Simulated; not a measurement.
A periodic model of amorphous Si13O30H2 on silicon (001): the first 32 atoms (Si32) started as the crystal, and the film has two interfaces. The film was packed at random, melted and quenched on the CHGNet potential while the crystal's atoms were held, annealed with the faces free, and all was then relaxed with DFT. O atoms were pushed apart under 1.9 Å during the dynamics, to hinder bonds among them. The hot cell started wider than the set density and was brought back towards it in steps. It is the lowest in DFT energy of 4 quenches. It is a model cell: composition and starting density were chosen by hand. No dispersion term was used. The lateral cell is the crystal's; c was relaxed. The relaxation (PBE, scalar-relativistic without spin-orbit coupling (plane waves to 420 eV, PAW)) ran on a 2×2×1 Γ-centred mesh; on a 3×3×1 Γ-centred mesh force components of up to 0.09 eV/Å and stress components of up to 3.9 GPa stay. A PBE run seeded with moments lost them. It is one small, fast-quenched sample.

```
CELL_PARAMETERS angstrom
      7.73575     0.00000     0.00000
      0.00000     7.73575     0.00000
      0.00000     0.00000    21.98288
ATOMIC_POSITIONS crystal
  Si 0.20554 0.25241 0.01502
  Si 0.32571 0.74914 0.02193
  Si 0.79176 0.25430 0.00924
  Si 0.73065 0.74250 0.00688
  Si 0.26644 0.00287 0.07580
  Si 0.26102 0.49322 0.07730
  Si 0.76298 0.99541 0.06622
  Si 0.76595 0.49661 0.07183
  Si 0.00615 0.98222 0.13205
  Si 0.00778 0.49395 0.13751
  Si 0.52024 0.99777 0.13400
  Si 0.51573 0.47406 0.13565
  Si 0.00651 0.23038 0.19457
  Si 0.99737 0.74159 0.19841
  Si 0.51406 0.23009 0.20236
  Si 0.50487 0.73567 0.19066
  Si 0.24912 0.21801 0.25926
  Si 0.25738 0.73576 0.25362
  Si 0.76689 0.21804 0.26196
  Si 0.74186 0.72830 0.25798
  Si 0.24564 0.96606 0.32419
  Si 0.24588 0.48174 0.31240
  Si 0.74891 0.96684 0.32507
  Si 0.75331 0.47305 0.31889
  Si 0.99485 0.86814 0.38128
  Si 0.00502 0.55211 0.37421
  Si 0.49387 0.96695 0.38778
  Si 0.49111 0.48459 0.37454
  Si 0.01746 0.32888 0.44962
  Si 0.97560 0.81032 0.48972
  Si 0.45125 0.24088 0.43742
  Si 0.55995 0.70629 0.44360
  Si 0.77906 0.89803 0.76748
  Si 0.13042 0.96154 0.72250
  Si 0.44749 0.47337 0.73174
  Si 0.74912 0.59479 0.64304
  Si 0.14482 0.61315 0.65981
  Si 0.31655 0.81045 0.54384
  Si 0.43043 0.08079 0.72946
  Si 0.26837 0.45828 0.85770
  Si 0.42235 0.27617 0.93641
  Si 0.72285 0.30586 0.54846
  Si 0.69211 0.94746 0.57772
  Si 0.21357 0.08251 0.85412
  Si 0.04655 0.75841 0.91327
  O  0.22321 0.70524 0.60069
  O  0.61939 0.56764 0.70337
  O  0.39126 0.09361 0.89314
  O  0.27522 0.05741 0.67835
  O  0.49898 0.26994 0.74281
  O  0.28375 0.47100 0.68487
  O  0.39094 0.67398 0.49476
  O  0.67455 0.48135 0.58729
  O  0.13249 0.75691 0.71528
  O  0.93653 0.02974 0.73480
  O  0.94983 0.53293 0.65642
  O  0.38427 0.53790 0.79932
  O  0.00085 0.25126 0.98359
  O  0.15355 0.27930 0.83753
  O  0.63096 0.27418 0.95501
  O  0.52062 0.73463 0.98828
  O  0.75520 0.80287 0.62930
  O  0.59329 0.95436 0.73299
  O  0.48362 0.92022 0.56993
  O  0.56867 0.26872 0.49990
  O  0.27437 0.00575 0.78337
  O  0.18908 0.76650 0.96539
  O  0.10971 0.59905 0.86896
  O  0.71850 0.14968 0.60053
  O  0.91181 0.33192 0.51562
  O  0.85185 0.73980 0.94178
  O  0.22763 0.23834 0.46743
  O  0.17014 0.94452 0.51625
  O  0.81638 0.94056 0.51884
  O  0.06623 0.94484 0.87421
  H  0.20604 0.11519 0.48963
  H  0.94298 0.17578 0.41674
```

Neighbours within Si-Si 2.60 Å, Si-O 2.04 Å, Si-H 1.70 Å, O-O 1.58 Å, O-H 1.16 Å, H-H 0.90 Å count as bonded. Two cations that share two anions don't count as bonded, nor two that share one unless they lie closer than Si-Si 2.38 Å. Bonds from atoms of the crystal to atoms of the film: 14 Si-O, 1 Si-Si, 1 Si-H.

At PBE the highest filled and lowest empty level of the cell lie 0.23 eV apart on a 3×3×1 Γ-centred mesh and 0.35 eV at the zone centre alone. Single points at the zone centre follow on the same geometry (r2SCAN at 500 eV). Shares are charges in the atoms' smoothed Voronoi cells, summed over 1 Å slices within the crystal's planes.

Problem. What gap do r2SCAN give at the zone centre, and where do the two edge levels lie?

Solution. 
```json
[
 {"functional": "PBE", "gap at the zone centre (eV)": "0.35", "share of the highest filled level in the crystal's slices": "0.90", "share of the lowest empty level there": "0.02"},
 {"functional": "r2SCAN", "gap at the zone centre (eV)": "0.18", "share of the highest filled level in the crystal's slices": "0.90", "share of the lowest empty level there": "0.01"}
]
```
At r2SCAN the highest filled level lies in the crystal and the lowest empty one in the film or at its faces.
